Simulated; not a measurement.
Base system: Al in the fcc (Cu type) structure (space group Fm-3m, No. 225; a = 3.9924 Å; relaxed with 0.1 eV smearing). Axes: x, y, z lie along the cube axes.

Level of theory: r2SCAN, PAW, cutoff 500 eV, no spin-orbit coupling, earlier PAW set.

A first run, uniaxial strain ε_zz = −1.52 %, gives secant values C11 ≈ 140 GPa and C12 ≈ 75 GPa from its stress. A second run applies uniaxial stress, 2 GPa compression along x.

Problem. What does linear elasticity predict for Young's modulus in the second run, and what does the run give?

Solution. Linear elasticity: (C11 − C12)(C11 + 2 C12)/(C11 + C12) = 88 GPa. The run gives 98 GPa; part of the difference comes from the rounding of C11 and C12 above, which their small difference C11 − C12 magnifies, and the rest may come from nonlinear terms at these strains and numerical noise.

Stability under load was not tested beyond the relaxation.
